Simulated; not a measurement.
A structure of (SrO)14/(KF)6 rock salt (001) superlattice on KF off equilibrium:

```yaml
crystal:
  lattice:
    - [3.83252, 0.00000, 0.00000]
    - [0.00000, 3.83252, 0.00000]
    - [0.00000, 0.00000, 51.58200]
  atoms:
    - { symbol: Sr, position: [0.00000, 0.00000, 0.00000] }
    - { symbol: O, position: [0.50000, 0.50000, 0.00000] }
    - { symbol: Sr, position: [0.50000, 0.50000, 0.04891] }
    - { symbol: O, position: [0.00000, 0.00000, 0.04891] }
    - { symbol: Sr, position: [0.00000, 0.00000, 0.09782] }
    - { symbol: O, position: [0.50000, 0.50000, 0.09782] }
    - { symbol: Sr, position: [0.50000, 0.50000, 0.14674] }
    - { symbol: O, position: [0.00000, 0.00000, 0.14674] }
    - { symbol: Sr, position: [0.00000, 0.00000, 0.19565] }
    - { symbol: O, position: [0.50000, 0.50000, 0.19565] }
    - { symbol: Sr, position: [0.50000, 0.50000, 0.24456] }
    - { symbol: O, position: [0.00000, 0.00000, 0.24456] }
    - { symbol: Sr, position: [0.00000, 0.00000, 0.29347] }
    - { symbol: O, position: [0.50000, 0.50000, 0.29347] }
    - { symbol: Sr, position: [0.50000, 0.50000, 0.34239] }
    - { symbol: O, position: [0.00000, 0.00000, 0.34239] }
    - { symbol: Sr, position: [0.00000, 0.00000, 0.39130] }
    - { symbol: O, position: [0.50000, 0.50000, 0.39130] }
    - { symbol: Sr, position: [0.50000, 0.50000, 0.44021] }
    - { symbol: O, position: [0.00000, 0.00000, 0.44021] }
    - { symbol: Sr, position: [0.00000, 0.00000, 0.48912] }
    - { symbol: O, position: [0.50000, 0.50000, 0.48912] }
    - { symbol: Sr, position: [0.50000, 0.50000, 0.53804] }
    - { symbol: O, position: [0.00000, 0.00000, 0.53804] }
    - { symbol: Sr, position: [0.00000, 0.00000, 0.58695] }
    - { symbol: O, position: [0.50000, 0.50000, 0.58695] }
    - { symbol: Sr, position: [0.50000, 0.50000, 0.63586] }
    - { symbol: O, position: [0.00000, 0.00000, 0.63586] }
    - { symbol: K, position: [0.00000, 0.00000, 0.68659] }
    - { symbol: F, position: [0.50000, 0.50000, 0.68659] }
    - { symbol: K, position: [0.50000, 0.50000, 0.73912] }
    - { symbol: F, position: [0.00000, 0.00000, 0.73912] }
    - { symbol: K, position: [0.00000, 0.00000, 0.79166] }
    - { symbol: F, position: [0.50000, 0.50000, 0.79166] }
    - { symbol: K, position: [0.50000, 0.50000, 0.84420] }
    - { symbol: F, position: [0.00000, 0.00000, 0.84420] }
    - { symbol: K, position: [0.00000, 0.00000, 0.89674] }
    - { symbol: F, position: [0.50000, 0.50000, 0.89674] }
    - { symbol: K, position: [0.50000, 0.50000, 0.94927] }
    - { symbol: F, position: [0.00000, 0.00000, 0.94927] }
```

These are PBE (plane waves to 420 eV, PAW) values and carry that method's errors. Scalar-relativistic, without spin–orbit coupling. Its k-point mesh 6×6×1, Fermi–Dirac width 0.01 eV.

Q: What forces act on the atoms (eV/Å, in the order given), and what is the pressure?

A: 
| atom | Fx | Fy | Fz |
|---|---|---|---|
| Sr1 | 0.000 | 0.000 | -0.061 |
| O2 | 0.000 | 0.000 | 0.309 |
| Sr3 | 0.000 | 0.000 | -0.082 |
| O4 | 0.000 | 0.000 | -0.148 |
| Sr5 | 0.000 | 0.000 | -0.002 |
| O6 | 0.000 | 0.000 | 0.019 |
| Sr7 | 0.000 | 0.000 | -0.001 |
| O8 | 0.000 | 0.000 | -0.003 |
| Sr9 | 0.000 | 0.000 | 0.000 |
| O10 | 0.000 | 0.000 | 0.000 |
| Sr11 | 0.000 | 0.000 | 0.000 |
| O12 | 0.000 | 0.000 | 0.000 |
| Sr13 | 0.000 | 0.000 | 0.000 |
| O14 | 0.000 | 0.000 | 0.000 |
| Sr15 | 0.000 | 0.000 | 0.000 |
| O16 | 0.000 | 0.000 | 0.000 |
| Sr17 | 0.000 | 0.000 | 0.000 |
| O18 | 0.000 | 0.000 | 0.000 |
| Sr19 | 0.000 | 0.000 | 0.000 |
| O20 | 0.000 | 0.000 | 0.000 |
| Sr21 | 0.000 | 0.000 | 0.001 |
| O22 | 0.000 | 0.000 | 0.003 |
| Sr23 | 0.000 | 0.000 | 0.002 |
| O24 | 0.000 | 0.000 | -0.019 |
| Sr25 | 0.000 | 0.000 | 0.082 |
| O26 | 0.000 | 0.000 | 0.148 |
| Sr27 | 0.000 | 0.000 | 0.061 |
| O28 | 0.000 | 0.000 | -0.309 |
| K29 | 0.000 | 0.000 | 0.260 |
| F30 | 0.000 | 0.000 | -0.182 |
| K31 | 0.000 | 0.000 | 0.018 |
| F32 | 0.000 | 0.000 | 0.044 |
| K33 | 0.000 | 0.000 | 0.000 |
| F34 | 0.000 | 0.000 | -0.003 |
| K35 | 0.000 | 0.000 | 0.000 |
| F36 | 0.000 | 0.000 | 0.003 |
| K37 | 0.000 | 0.000 | -0.018 |
| F38 | 0.000 | 0.000 | -0.044 |
| K39 | 0.000 | 0.000 | -0.260 |
| F40 | 0.000 | 0.000 | 0.182 |

Pressure: -2.39 GPa.
